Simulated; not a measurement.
Here is the system:

```yaml
crystal:
  lattice:
    - [2.60325, 0.00000, 0.00000]
    - [0.00000, 2.60325, 0.00000]
    - [0.00000, 0.00000, 2.60325]
  atoms:
    - { symbol: Mo, position: [0.00000, 0.00000, 0.00000] }
```

Level of theory: PBE, rigid bands (plane waves, PAW, scalar-relativistic). Condition of this run: functional PBE, cell relaxed with it. Cell: cell and atoms relaxed with PBE.

Problem. For narrow interconnects the product ρ₀λ of bulk resistivity and mean free path ranks metals, the lower the better. What is it here?

Solution. 3.6 ×10⁻¹⁶ Ω·m².

Problem. And the Drude plasma energy and the root-mean-square Fermi velocity at 300 K?

Solution. 10.7 eV; 7.9e5 m/s.

A metal at this level (no band gap); rigid bands, thermally averaged at 300 K, both spins. Spin-orbit coupling is left out. τ is one relaxation time for all states; the product of resistivity and mean free path takes one path for all states instead.

Mo (Pm-3m) is not the form stable at room temperature and pressure; it is a metastable, high-pressure, high- or low-temperature or hypothetical form.
